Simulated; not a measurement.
Start of a relaxation of (Ta,Nb)ON alloy cell NbTaN2O2 (baddeleyite start), prepared with a machine-learned potential:

```yaml
crystal:
  lattice:
    - [4.15459, -0.00005, 5.17542]
    - [-5.02775, 5.08337, -0.00070]
    - [-5.02774, -5.08337, -0.00059]
  atoms:
    - { symbol: Nb, position: [0.71866, 0.93836, 0.48420] }
    - { symbol: Ta, position: [0.71459, 0.43768, 0.98607] }
    - { symbol: Nb, position: [0.28120, 0.56344, 0.01327] }
    - { symbol: Ta, position: [0.28658, 0.06097, 0.51626] }
    - { symbol: Ta, position: [0.78391, 0.01431, 0.06031] }
    - { symbol: Nb, position: [0.78357, 0.51548, 0.56376] }
    - { symbol: Nb, position: [0.21701, 0.48543, 0.43712] }
    - { symbol: Ta, position: [0.21579, 0.98566, 0.93871] }
    - { symbol: N, position: [0.97142, 0.13256, 0.38639] }
    - { symbol: N, position: [0.97165, 0.63578, 0.89269] }
    - { symbol: N, position: [0.02619, 0.36340, 0.10967] }
    - { symbol: N, position: [0.03063, 0.86780, 0.61215] }
    - { symbol: N, position: [0.52706, 0.61088, 0.36486] }
    - { symbol: N, position: [0.52961, 0.11045, 0.86610] }
    - { symbol: N, position: [0.47038, 0.89040, 0.13327] }
    - { symbol: N, position: [0.47267, 0.38798, 0.63491] }
    - { symbol: O, position: [0.34313, 0.80734, 0.47524] }
    - { symbol: O, position: [0.34450, 0.30406, 0.97493] }
    - { symbol: O, position: [0.65579, 0.69509, 0.02345] }
    - { symbol: O, position: [0.65613, 0.19317, 0.52634] }
    - { symbol: O, position: [0.15507, 0.52457, 0.69367] }
    - { symbol: O, position: [0.15653, 0.02523, 0.19501] }
    - { symbol: O, position: [0.84632, 0.97451, 0.80897] }
    - { symbol: O, position: [0.84161, 0.47544, 0.30264] }
```

All values below come from PBE (plane waves to 420 eV, PAW). Scalar-relativistic, without spin–orbit coupling; the runs are not spin-polarised. Its k-point mesh 4×4×4, Fermi–Dirac width 0.01 eV.

Held fixed: nothing of the cell; free forces relaxed under 0.03 eV/Å.

Task: What does it relax into, and how much energy is released?

Result: The energy falls by 0.141 eV, and the end has space group P1.

```yaml
crystal:
  lattice:
    - [4.12867, 0.00008, 5.14131]
    - [-5.00653, 5.06127, 0.00760]
    - [-5.00644, -5.06117, 0.00736]
  atoms:
    - { symbol: Nb, position: [0.71927, 0.93839, 0.48515] }
    - { symbol: Ta, position: [0.71653, 0.43859, 0.98664] }
    - { symbol: Nb, position: [0.28037, 0.56154, 0.01323] }
    - { symbol: Ta, position: [0.28384, 0.06154, 0.51479] }
    - { symbol: Ta, position: [0.78253, 0.01371, 0.06112] }
    - { symbol: Nb, position: [0.78164, 0.51455, 0.56197] }
    - { symbol: Nb, position: [0.21938, 0.48702, 0.43864] }
    - { symbol: Ta, position: [0.21644, 0.98492, 0.93818] }
    - { symbol: N, position: [0.97763, 0.13768, 0.39383] }
    - { symbol: N, position: [0.97625, 0.63996, 0.89475] }
    - { symbol: N, position: [0.02296, 0.36148, 0.10594] }
    - { symbol: N, position: [0.02297, 0.86081, 0.60550] }
    - { symbol: N, position: [0.52359, 0.60612, 0.36146] }
    - { symbol: N, position: [0.52241, 0.10529, 0.86081] }
    - { symbol: N, position: [0.47715, 0.89385, 0.13830] }
    - { symbol: N, position: [0.47671, 0.39463, 0.63920] }
    - { symbol: O, position: [0.34793, 0.80516, 0.48150] }
    - { symbol: O, position: [0.34927, 0.30518, 0.98212] }
    - { symbol: O, position: [0.65249, 0.69518, 0.01823] }
    - { symbol: O, position: [0.65035, 0.19439, 0.51821] }
    - { symbol: O, position: [0.15144, 0.51812, 0.69556] }
    - { symbol: O, position: [0.15146, 0.01826, 0.19424] }
    - { symbol: O, position: [0.84938, 0.98176, 0.80598] }
    - { symbol: O, position: [0.84802, 0.48188, 0.30464] }
```
